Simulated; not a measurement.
The starting structures come from a database of crystals and need not be the phases stable at ambient conditions.

By PBEsol, the system below comes out a metal.

The ballistic (Sharvin) conductance counts the channels at the Fermi level: G/A = (e²/h) × channels of both spins per area.

Input:

```
CELL_PARAMETERS angstrom
      4.13743     0.00000     0.00000
      0.00000     8.85459     0.00000
      2.06872     4.42729     2.06872
ATOMIC_POSITIONS crystal
  Ti 0.50000 0.51817 0.00000
  Ti 0.00000 0.76817 0.00000
  Ti 0.00000 0.23183 0.00000
  Ti 0.50000 0.98183 0.00000
  N  0.50000 0.75000 0.00000
  N  0.00000 0.00000 0.00000
```

Space group of this cell: I4_1/amd, anti-anatase. The cell is taken as given; by PBEsol its mean pressure is -5.2 GPa.

The current flows along the normal of the first two printed cell vectors, the (100) plane of the conventional cell. No spin-orbit coupling; the value is a mean over 0.1 eV about the Fermi level.

Question: Estimate the ballistic conductance per area that PBEsol run with an electronic-structure code returns for this system.

Answer: 0.43 × 10¹⁵ S/m² for both spins.
